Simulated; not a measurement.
Strongest site found for Y on several surfaces, against an atom of hcp Y.

Host crystals: rock-salt TaC, a metal or without a clear band gap; rock-salt TiC, a metal or without a clear band gap; rock-salt ZrN, a metal or without a clear band gap (PBE).

Level of theory: PBE (plane waves to 420 eV, PAW).

Counted are starts at which the adsorbate stayed whole and on top. Thin slabs; no dispersion, zero-point or thermal terms; negative values mean that Y is held more strongly than in its own bulk metal, and positive ones that it is held less strongly, not that it is unbound.

```
surface, area an adsorbate                   bonded to  E_ads (eV)  shortest bond to the host (Å)
------------------------------------------  ----------  ----------  -----------------------------
rock-salt TaC (100) (C + Ta on top), 40 Å²    C + 4 Ta        0.96                           2.26
rock-salt ZrN (100) (N + Zr on top), 42 Å²    N + 4 Zr         ___                            ___
bcc Mo (110), 28 Å²                               4 Mo       -0.52                            ___
rock-salt TiC (100) (C + Ti on top), 38 Å²  2 C + 2 Ti        0.92                           2.37
bcc W (110), 29 Å²                                 4 W         ___                           2.86
```

Q: Complete the blanks.

A: 
- rock-salt ZrN (100) (N + Zr on top), 42 Å², E_ads (eV): 1.31
- rock-salt ZrN (100) (N + Zr on top), 42 Å², shortest bond to the host (Å): 2.24
- bcc Mo (110), 28 Å², shortest bond to the host (Å): 2.84
- bcc W (110), 29 Å², E_ads (eV): -0.71
